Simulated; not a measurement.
# How the band gap of HfO₂ (Pbca, No. 61, 24 atoms in the cell; start mp-1858; a measured phase of this formula has another space group) moves with the method

No measured value is used here.

| level (code) | value (eV) |
|---|---|
| LDA | ___ |
| PBEsol | 4.23 |
| PBEsol+SOC | 4.22 (indirect) |
| r²SCAN | 4.86 |
| r²SCAN+SOC | 4.85 (indirect) |
| HSE06 | ___ |

Complete the blanks.


- LDA, value (eV): 4.14
- HSE06, value (eV): 6.00

Computed values are for a static lattice. Spin–orbit coupling is included only where a level's name says +SOC; with heavier elements it mostly lowers gaps and can invert bands.  Values are at the PBEsol cell. Cutoffs and k meshes differ between the levels. The program's density-functional and Hartree–Fock values are scalar-relativistic unless marked +SOC, with PAW data made under PBE.

A start named mp-… is a Materials Project structure, which need not be a measured phase.
